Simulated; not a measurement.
Starting structure for H2O on the (0001) surface of corundum (every outer O closed by H; a constructed slab, bottom: 3 O), one in a cell of 20 Å², started at the site 'top H #2'.

Host crystal: corundum, with a band gap (PBE, scalar-relativistic without spin-orbit coupling).

```
CELL_PARAMETERS angstrom
      4.80875     0.00000     0.00000
     -2.40438     4.16450     0.00000
      0.00000     0.00000    27.50000
ATOMIC_POSITIONS crystal
  O  0.63792 0.69007 0.38032
  O  0.31159 0.99196 0.38252
  O  0.01103 0.35469 0.38101
  Al 0.98036 0.00547 0.41408
  Al 0.32124 0.67504 0.42584
  O  0.29365 0.31521 0.46001
  O  0.98823 0.69919 0.45990
  O  0.67818 0.00827 0.45982
  Al 0.65369 0.34209 0.49018
  Al 0.98732 0.00771 0.50971
  O  0.96339 0.34156 0.54003
  O  0.65300 0.64772 0.53979
  O  0.34495 0.03203 0.54015
  Al 0.32085 0.67482 0.57405
  Al 0.64971 0.33376 0.58583
  O  0.62257 0.99140 0.61963
  O  0.33127 0.36479 0.61886
  O  0.99433 0.66530 0.61736
  H  0.64433 0.48945 0.37930
  H  0.27977 0.91184 0.34963
  H  0.13053 0.38729 0.35117
  H  0.82960 0.99780 0.62063
  H  0.41827 0.48460 0.64868
  H  0.04268 0.63380 0.65026
  O  0.41827 0.48460 0.71717
  H  0.63549 0.66950 0.72263
  H  0.45059 0.29970 0.72263
```

Method: PBE with D3(BJ) dispersion (plane waves to 420 eV, PAW).

Set-up: 27 atoms, 8.3 Å thick at the start with caps and adatoms under the adsorbate (thin: gaps and levels are the slab's own); mesh 5x5x1; 0.01 eV smearing; dipole correction on; 11 atoms held, the rest relaxed; no symmetry held; no spin, no spin-orbit, no U. Held atoms (counted from 1): 1, 2, 3, 4, 5, 6, 7, 8, 19, 20, 21.

Problem. Which atoms move most when this structure relaxes, how far, and what energy is gained?

Solution. the energy falls by 0.45 eV. At the end the molecule is intact and held by hydrogen bonds, with no covalent bond to the host: its O lies 1.95 and 2.07 Å from two surface H atoms and 2.62 Å from the nearest surface O. In D3-corrected PBE it is, or lies within 0.03 eV of, the lowest of the starts that converged. Moves over a fifth of the largest (Å, atoms counted from 1):

| atom | Δx | Δy | Δz |
|---|---|---|---|
| H27 | -0.76 | 1.98 | 0.17 |
| H26 | -1.09 | 0.85 | -1.32 |
| O25 | -0.74 | 0.99 | -0.43 |

Path of the relaxation:

```
step  E − E_final (eV)  largest force component (eV/Å)
----  ----------------  ------------------------------
1                0.446                           1.000
4                0.341                           0.288
6                0.308                           0.568
9                0.198                           0.390
11               0.111                           0.431
14               0.030                           0.400
16               0.006                           0.188
21               0.000                           0.025
```
